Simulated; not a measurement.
Cl interstitial in hcp Os

All values below come from PBE, PAW (plane waves to 420 eV). Set-up: 48-site cell; 4×4×4 shifted k-points; start: void with 4Os nearest; not converged in cell size; the relaxation kept the symmetry of the starting site; relaxed from one start, so a lower configuration may exist; flagged in the runs: a host that isn't quite at rest in this cell.

Neighbours after relaxation, in Å: of the Cl atom: Os 2.07, Os 2.08, Os 2.09, Os 2.09, Os 2.77.

Formation energies E_f are those of the neutral cell. Chemical conditions: host crystal and elements as references (Δμ(Cl) = 0.00 eV; Cl taken from its element, since no compound that bounds it was computed at this level; only phases computed here count, gases as isolated molecules at 0 K). Reference phases: Cl: Cl2 molecule in a box.

The name describes the start; the neighbours show where the atoms ended.

| charge | moment (μB) | largest move off a lattice site (Å) | E_f, host crystal and elements as references (eV) |
|---|---|---|---|
| 0 | not spin-polarised | 0.51 | 9.30 |

Flagged in the runs: a host that isn't quite at rest in this cell.
